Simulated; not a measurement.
The slab is wurtzite AlN(10-10), 3x2 cell, 3 double layers, lowest double layer fixed; cell 9.3 x 10.0 Å; two cation sites carry OH and two anion sites H; about 6 Å thick over the host's atoms, 24 atoms held. Level of theory: PBE-D3(BJ) (plane waves to 420 eV, PAW). Sampling: 1x1x1 k points. The slab states were run without spin polarisation. Slab thickness, cell and mesh are as stated and are not converged limits. Energies are static: no zero-point or thermal part. Each state was relaxed from one prepared geometry.

End state of this step: SiH4 exchanges a ligand with a surface O-H group and H2 forms. Atoms near the product:

```
atom     x (Å)  y (Å)   z (Å)
------  ------  -----  ------
N(0)     0.002  1.856   7.193
Al(2)    1.549  2.475   6.435
N(3)     1.559  4.370   6.366
N(12)    0.005  6.837   7.234
Al(13)   0.000  5.044   7.095
Al(37)   3.099  4.895   7.308
Al(50)  -1.539  2.479   6.429
N(51)   -1.550  4.371   6.348
Al(61)  -3.091  4.888   7.302
O(72)    2.885  4.571   9.002
H(73)    0.266  4.323   9.016
O(74)   -2.912  4.585   9.013
H(75)   -3.043  3.662   9.276
H(77)   -3.081  7.077   8.232
Si(a0)   3.356  5.118  10.462
H(a1)   -0.502  4.436   9.029
H(a2)    3.994  6.481  10.340
H(a3)    2.152  5.280  11.341
H(a4)    4.320  4.205  11.144
```

Question: What energy does it take to move H2 into the gas, one a cell, with the surface relaxed behind it, and what are its closest contacts before it leaves?

Answer: 0.40 eV. Its closest contacts to the rest of the cell: H(73)...Al(13) 2.07 Å, H(a1)...Al(13) 2.09 Å, H(a1)...O(74) 2.41 Å.
